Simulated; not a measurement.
## BaTiO3, response to strain

Base system: BaTiO$_{3}$ (space group P4mm, No. 99; a = 3.9851 Å, c = 4.2043 Å). Axes: x, y, z lie along a, b, c of the conventional cell.

Strains are applied to the cell and any free atomic positions relax; under biaxial strain the out-of-plane vector relaxes too; under stress the whole cell relaxes.

All numbers come from Kohn–Sham DFT with the PBE functional, run with PAW and 420 eV plane waves, no spin-orbit coupling, earlier PAW set.

| variant | shortest interatomic distance | gap character | smallest direct gap |
|---|---|---|---|
| base | 1.811 Å | indirect, A → Γ | 2.39 eV |
| biaxial strain −2.04 %, plane normal [001], relaxed out of plane | 1.797 Å | indirect, A → Γ | 2.61 eV |
| biaxial strain −1.40 %, plane normal [001], relaxed out of plane | 1.802 Å | indirect, A → Γ | 2.54 eV |
| biaxial strain −1.04 %, plane normal [001], relaxed out of plane | (withheld) | indirect, A → Γ | (withheld) |
| isotropic strain −3.56 % | 1.855 Å | indirect, A → Γ | 2.36 eV |
| isotropic strain −2.90 % | 1.847 Å | indirect, A → Γ | 2.39 eV |
| uniaxial stress, 8 GPa compression along z | 1.907 Å | indirect, A → Γ | 1.87 eV |
| tensor shear ε_yz = −2.49 % | 1.815 Å | indirect, E → Γ | 2.70 eV |

Some entries are withheld; estimate them.


- biaxial strain −1.04 %, plane normal [001], relaxed out of plane, shortest interatomic distance: 1.805 Å
- biaxial strain −1.04 %, plane normal [001], relaxed out of plane, smallest direct gap: 2.50 eV

Beyond what the load breaks, stability against distortions was not tested. All final runs are without spin polarisation. Labels are those of the standard path for the cell's own space group.
